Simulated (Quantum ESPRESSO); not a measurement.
# Sensitivity of a calculation on Zr3Ag (P4/mmm, 4 atoms in the cell) to its settings

Space group P4/mmm (No. 123); a = b = 4.5660 Å, c = 3.9860 Å, α = β = γ = 90.00°

| atom | site | symmetry | x | y | z |
|---|---|---|---|---|---|
| Ag | 1a | 4/mmm | 0.0000 | 0.0000 | 0.0000 |
| Zr | 1c | 4/mmm | 0.5000 | 0.5000 | 0.0000 |
| Zr | 2e | mmm. | 0.0000 | 0.5000 | 0.5000 |

Base run A: PBEsol, GBRV 1.5 ultrasoft (PBESOL) pseudopotentials (Quantum ESPRESSO 7.5), self-consistent single point.

Its settings: ecutwfc = 40 Ry; ecutrho = 320 Ry; occupations = smearing; smearing = cold; degauss = 0.0036749 Ry; potentials = {Ag: ag_pbesol_v1.4.uspp.F.UPF, Zr: zr_pbesol_v1.uspp.F.UPF}; K_POINTS = automatic 9 9 10 0 0 0; conv_thr = 1e-10 Ry.

The starting cell comes from a database of published, mostly measured structures (it also holds non-ambient and calculated ones), without a prior relaxation at this level.

ΔF is the free energy per atom less that of run A. A dash stands where there is no value to compare (another energy zero or no entropy term, no result, no spin, no clean gap, or a mesh too coarse for one). Total energies depend on the potentials, the functional and any Hubbard or dispersion term, so they are compared only between runs that share all of them.

Run A gave: pressure (GPa) -2.07; k-points 90.

Runs:
- B: degauss: 0.0036749 Ry → 0.02205 Ry
- C: ecutwfc: 40 Ry → 46 Ry; ecutrho: 320 Ry → 368 Ry
- D: pseudopotentials: {Ag: ag_pbesol_v1.4.uspp.F.UPF, Zr: zr_pbesol_v1.uspp.F.UPF} → {Ag: ag_pbe_v1.4.uspp.F.UPF, Zr: zr_pbe_v1.uspp.F.UPF}; input_dft: default → blyp [BLYP]
- E: degauss: 0.0036749 Ry → 0.0073499 Ry
- F: K_POINTS: automatic 9 9 10 0 0 0 → automatic 9 9 10 0 0 1
- G: conv_thr: 1e-10 Ry → default
- H: occupations: smearing → tetrahedra_opt; smearing: cold → default; degauss: 0.0036749 Ry → default
- I: mixing_beta: default → 0.2; mixing_mode: default → plain

Q: What does run D change against A?

A: The pressure goes from -2.07 to 7.08 GPa.

Q: What does run H change against A?

A: The free energy rises by 3.0 meV/atom and the pressure hardly changes (-2.07 to -2.10 GPa).

```
run  ΔF (meV/atom)  pressure (GPa)  k-points
---  -------------  --------------  --------
A             0.00           -2.07        90
B              2.5           -2.06        90
C             -9.5           -1.86        90
D                –            7.08        90
E             0.72           -2.07        90
F             0.46           -2.13        75
G             0.00           -2.09        90
H              3.0           -2.10        90
I             0.00           -2.07        90
```
